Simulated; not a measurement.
```
CELL_PARAMETERS angstrom
      0.00000     6.07916     6.11267
      6.11819    -0.02412     6.13683
      6.11819     6.10328    -0.02416
ATOMIC_POSITIONS crystal
  Ge 0.99925 0.00075 0.00075
  Sn 0.99706 0.01286 0.49420
  Ge 0.99770 0.49367 0.01312
  Ge 0.01033 0.48967 0.48967
  Sn 0.49891 0.00109 0.00109
  Ge 0.49551 0.01312 0.49367
  Sn 0.49589 0.49420 0.01286
  Sn 0.50995 0.49005 0.49005
  Ge 0.11422 0.13390 0.11743
  Ge 0.12756 0.13066 0.62969
  Ge 0.11209 0.62969 0.13066
  Sn 0.11387 0.61731 0.63520
  Ge 0.63445 0.11743 0.13390
  Ge 0.61977 0.11855 0.62186
  Ge 0.63982 0.62186 0.11855
  Sn 0.63363 0.63520 0.61731
```

The mixing enthalpy is taken against the end members in the diamond type, relaxed in the same cell and mesh.

Level of theory: PBE (plane waves to 420 eV, PAW). Spin–orbit coupling is left out. Its k-point mesh 4×4×4, Fermi–Dirac width 0.01 eV.

Problem. Give the composition and order of this alloy cell, and its volume, bond lengths, mixing enthalpy and gap.

Solution. A 16-atom cell of (Ge,Sn) started in the diamond structure, site fractions Ge 0.625, Sn 0.375, short-range order -0.07 among the nearest mixed sites (0 is random, a negative value favours unlike neighbours), space group C2 at the end.
The volume per atom comes out as 28.64 Å³, the Ge–Sn bonds (within 1.22 times the sum of covalent radii) is 2.677 Å on average, from 2.635 to 2.712 (16) and the Ge–Ge bonds (within 1.22 times the sum of covalent radii) is 2.571 Å on average, from 2.524 to 2.631 (12). The Sn–Sn bonds (within 1.22 times the sum of covalent radii) is 2.800 Å on average, from 2.794 to 2.805 (4), the mixing enthalpy per site of the mixed sublattice is 61 meV and the departure of the mean lattice parameter from Vegard's line comes out as +0.4 %. The PBE gap over the mesh and listed points off it is closed or nearly so.
